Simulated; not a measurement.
Input and output of a relaxation of cell and atoms for MoS₂ (R3m, 3 atoms in the cell).

Method: PBE (plane waves, PAW).

The change in words: atoms on their sites; basis.ecutwfc: 420 eV → 840 eV; relax: default → cell and atoms. Reference geometry:
```xyz
3
Lattice="1.6001 0.9238 6.5145 -1.6001 0.9238 6.5145 0.0000 -1.8476 6.5145" Properties=species:S:1:pos:R:3 pbc="T T T"
Mo     0.0000     0.0000    19.5892
S      0.0000     0.0000     8.0702
S      0.0000     0.0000     4.9504
```

Reference input (self-consistent single point, DFT, PBE, plane waves, default PAW files): basis.ecutwfc = 420 eV; kpoints.mp_grid.grid = 9 9 9; hamiltonian.xc = pbe; hamiltonian.pseudopotentials = {kind: paw} (the program's default PAW files); scf.occupations.method = fermi_dirac; scf.occupations.width = 0.01 eV. This run's input differs from it in these lines:

Input:
```diff
@@ -6,3 +6,3 @@
   atoms:
-    - { symbol: Mo, position: [1.002338, 1.002338, 1.002338] }
+    - { symbol: Mo, position: [0.999780, 0.999780, 0.999780] }
     - { symbol: S, position: [0.412937, 0.412937, 0.412937] }
@@ -10,3 +10,3 @@
 basis:
-  ecutwfc: 420.0
+  ecutwfc: 840.0
 kpoints:
@@ -22,2 +22,4 @@
     width: 0.01
+relax:
+  cell: {}
 output:
```

Log, with long lists cut:

```
   [... SCF lines of the steps left out ...]
relax step   1: F+E_penalty+E_count = -6762.80664606 eV  Δ(F+E_penalty+E_count) = +0.000e0 eV  max|allowed force component| = 8.178e-2 eV/Å  Δτ_max = 0.0000 Å  P = -0.690 GPa  Ω = 57.779 Å³  (8 SCF iters, dr2 threshold 1.00e-7 eV, accepted)
relax step   2: F+E_penalty+E_count = -6762.81260035 eV  Δ(F+E_penalty+E_count) = -5.954e-3 eV  max|allowed force component| = 2.753e-2 eV/Å  Δτ_max = 0.0263 Å  P = +0.625 GPa  Ω = 58.125 Å³  energy of the carried Pulay correction = -1.128e-6 eV  (8 [...]
   [... lines left out ...]
relax step   9: F+E_penalty+E_count = -6762.82233191 eV  Δ(F+E_penalty+E_count) = -1.125e-5 eV  max|allowed force component| = 1.910e-3 eV/Å  Δτ_max = 0.0020 Å  P = -0.008 GPa  Ω = 65.325 Å³  energy of the carried Pulay correction = -2.321e-5 eV  (7 [...]
relax step  10: F+E_penalty+E_count = -6762.82235930 eV  Δ(F+E_penalty+E_count) = -2.739e-5 eV  max|allowed force component| = 1.923e-3 eV/Å  Δτ_max = 0.0000 Å  P = -0.008 GPa  Ω = 65.325 Å³  stress off target by 1.98e-2 GPa  SCF on the basis [...]
basis re-selected at this cell: Δ(F+E_penalty+E_count) = -2.739e-5 eV, ΔP = -0.000 GPa vs the last step
the relaxation is at rest under the 6 symmetry operations that the run kept from its start: a minimum is not shown …
Free energy (F): -6762.822359 eV
Internal energy: -6762.822359 eV  (E = F + TS)
E sigma→0 (E₀):  -6762.822359 eV
Fermi energy:    8.240375 eV
--- Forces (eV/Å), atoms counted from 1 ---
  atom   1  Mo     0.00000000    -0.00000000     0.00047878
  atom   2  S     -0.00000000    -0.00000000     0.00144460
   [... lines left out ...]
  cell:  # Å, volume = 65.3249 Å³
   [... lines left out ...]
    - [-1.592661736379203, 0.9195236822265496, 7.434321390440651]
    - [6.366131422207625e-19, -1.8390473644531005, 7.434321390440651]
  atoms:
    - { symbol: Mo, position: [0.9997836396088097, 0.9997836396088097, 0.9997836396088098] }
    - { symbol: S, position: [0.40317118821708875, 0.40317118821708875, 0.4031711882170888] }
    - { symbol: S, position: [0.2630651721741013, 0.2630651721741013, 0.2630651721741013] }
```

The run converged. 

Summary of the result:
| Item | Value |
|---|---|
| Free energy E − TS (on the zero of these files) | -6762.8224 eV |
| Top of the valence band (on the code's own zero) | 7.52 eV |
| Gap on the k-point mesh | 1.46 eV |
| Pressure | -0.01 GPa |
| Largest force (vector length) | 0.002 eV/Å |
| Final cell | a = b = c = 7.658 Å, α = β = γ = 24.01° |
| Final volume per atom | 21.77 Å³ |
| Relaxation steps | 10 |

The starting cell comes from a database of computed structures (which also holds hypothetical and non-ambient phases and stackings), without a prior relaxation at this level. Its lattice was rescaled by up to half a per cent. The relaxation keeps the symmetry of its start, so its end need not be a minimum. MoS₂ is layered, and PBE was run without a dispersion correction, so it hardly binds the layers: their repeat distance grows from 6.51 to 7.43 Å, and the final cell and volume are too large along the stacking axis. The program's pressure includes its estimate of the finite-basis (Pulay) stress.

Cost on one core of a shared machine: roughly 4 min.
